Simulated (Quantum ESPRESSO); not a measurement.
## One base run on SbPbS₂ (P1, 4 atoms in the cell) and variants with one or two settings moved

```
CELL_PARAMETERS angstrom
      4.29344     0.00000     0.00000
      0.00000     1.98201     5.97415
      0.00000    -1.98201     5.97415
ATOMIC_POSITIONS crystal
  Sb 0.02723 0.10320 0.15916
  Pb 0.47532 0.92787 0.83494
  S  0.48501 0.63172 0.65420
  S  0.01244 0.33720 0.35169
```

Base run A: PBEsol, GBRV 1.5 ultrasoft (PBESOL) pseudopotentials (Quantum ESPRESSO 7.5), self-consistent single point.

Its settings: ecutwfc = 40 Ry; ecutrho = 200 Ry; occupations = smearing; smearing = cold; degauss = 0.0073499 Ry; potentials = {Sb: sb_pbesol_v1.4.uspp.F.UPF, Pb: pb_pbesol_v1.uspp.F.UPF, S: s_pbesol_v1.4.uspp.F.UPF}; K_POINTS = automatic 5 6 6 0 0 0; conv_thr = 1e-10 Ry; mixing_beta = 0.3.

The starting cell comes from a database of computed structures (which also holds hypothetical and non-ambient phases and stackings), without a prior relaxation at this level. Its atoms were displaced at random from the sites of space group no. 38.

ΔF is the free energy per atom less that of run A. A dash stands where there is no value to compare (another energy zero or no entropy term, no result, no spin, no clean gap, or a mesh too coarse for one). Total energies depend on the potentials, the functional and any Hubbard or dispersion term, so they are compared only between runs that share all of them. In run D, most of the energy rise and of the negative pressure comes from the far too low cutoff, not from the stretched lattice.

| run | change | ΔF (meV/atom) | pressure (GPa) | largest force (eV/Å) | k-points |
|---|---|---|---|---|---|
| A | base | 0.00 | -1.87 | 0.479 | 92 |
| B | degauss: 0.0073499 Ry → 0.02205 Ry; K_POINTS: automatic 5 6 6 0 0 0 → automatic 4 4 4 0 0 0 | -1.74 | -1.83 | 0.440 | 36 |
| C | nbnd: default → 23 | 0.00 | -1.87 | 0.479 | 92 |
| D | lattice scaled by 1.03; ecutwfc: 40 Ry → 24 Ry; ecutrho: 200 Ry → 120 Ry | 1295.4 | -47.36 | 0.638 | 92 |
| E | K_POINTS: automatic 5 6 6 0 0 0 → automatic 4 5 5 0 0 0 | -6.3 | -2.14 | 0.487 | 51 |
| F | ecutrho: 200 Ry → 240 Ry | 0.06 | -1.87 | 0.479 | 92 |
| G | degauss: 0.0073499 Ry → 0.000734986 Ry | -0.19 | -1.88 | 0.479 | 92 |
| H | nosym: default → true | 0.00 | -1.87 | 0.479 | 92 |
| I | vdw_corr: default → grimme-d3; dftd3_version: default → 4; dftd3_threebody: default → false [PBEsol-D3(BJ)] | – | -4.03 | 0.478 | 92 |
| J | occupations: smearing → tetrahedra_lin; smearing: cold → default; degauss: 0.0073499 Ry → default | 25.3 | -1.76 | 0.483 | 92 |
| K | diago_full_acc: default → true | 0.00 | -1.87 | 0.479 | 92 |

Run J against A: The free energy rises by 25.3 meV/atom, the pressure goes from -1.87 to -1.76 GPa and the largest force hardly changes (0.479 to 0.483 eV/Å). The energy rise is mostly an error of the linear tetrahedron interpolation on this coarse mesh, not the effect of removing the smearing: with a tenth of the smearing (run G) the free energy moves by only -0.19 meV/atom.

Run I against A: The pressure goes from -1.87 to -4.03 GPa and the largest force hardly changes (0.479 to 0.478 eV/Å).
